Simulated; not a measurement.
Take CdSiP2 in the chalcopyrite structure (space group I-42d, No. 122) as the base.

```
CELL_PARAMETERS angstrom
     -2.86200     2.86200     5.29109
      2.86200    -2.86200     5.29109
      2.86200     2.86200    -5.29109
ATOMIC_POSITIONS crystal
  Cd 0.75000 0.25000 0.50000
  Cd 0.00000 0.00000 0.00000
  Si 0.25000 0.75000 0.50000
  Si 0.50000 0.50000 0.00000
  P  0.17061 0.12500 0.54561
  P  0.57939 0.62500 0.45439
  P  0.37500 0.82939 0.95439
  P  0.87500 0.42061 0.04561
```

Cartesian axes are those of the cell as printed.

All numbers come from PBE, scalar-relativistic without spin-orbit coupling, earlier PAW set.

One thing is altered: uniaxial strain ε_xx = +0.75 %, all other strain components held at zero; the atoms relax in the strained cell.

Problem. Predict the stress tensor and what it implies for the stiffness.

Solution. Stress of the strained cell less that of the base (GPa, compression positive):
```
  -0.85    0.00    0.00
   0.00   -0.38    0.00
   0.00    0.00   -0.43
```

Then −Δσ_ii/ε with ε = 0.0075 gives relaxed-ion elastic constants: C11 ≈ 114 GPa, C12 ≈ 51 GPa and C13 ≈ 58 GPa.

No phonon test of stability was made.
